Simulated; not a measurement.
**A computed series for Ag2O: response to strain**

Start from Ag$_{2}$O (space group Pn-3m, No. 224).

```
Ag2O
1.0
    4.81240     0.00000     0.00000
    0.00000     4.81240     0.00000
    0.00000     0.00000     4.81240
Ag O
4 2
Direct
  0.25000   0.25000   0.75000
  0.25000   0.75000   0.25000
  0.75000   0.75000   0.75000
  0.75000   0.25000   0.25000
  0.00000   0.00000   0.00000
  0.50000   0.50000   0.50000
```

Cartesian axes are those of the cell as printed.

Strains are applied to the cell and any free atomic positions relax; under biaxial strain the out-of-plane vector relaxes too.

Levels (PAW): PBE (420 eV, scalar-relativistic without spin-orbit coupling); PBEsol (420 eV, without spin-orbit coupling).

The base cell above is that of PBE; each level relaxes its own structures.

Notes on the quantities. energy relative to the base: free energy F.

| case | energy relative to the base, PBE | energy relative to the base, PBEsol |
|---|---|---|
| biaxial strain −0.79 %, plane normal [001], relaxed out of plane | +0.1 meV/atom | 0.0 meV/atom |
| isotropic strain −1.20 % | +5.5 meV/atom | +6.4 meV/atom |
| uniaxial strain ε_xx = −4.81 % | +10 meV/atom | +12 meV/atom |
| strain tensor (xx, yy, zz, yz, xz, xy) = (+0.39, +0.83, +1.56, −0.35, −0.53, −0.07) % | +3.0 meV/atom | +3.6 meV/atom |

The two levels differ by at most about 1.5 meV/atom. They put the cases in the same order.

All final runs use a Γ-centred 7×7×7 k-mesh and Fermi-Dirac smearing of 0.05 eV. Stability against distortions was not tested. No Hubbard U is applied. Ag2O is a semiconductor with a filled Ag 4d shell, and semilocal functionals such as these strongly underestimate its gap. All final runs are without spin polarisation.
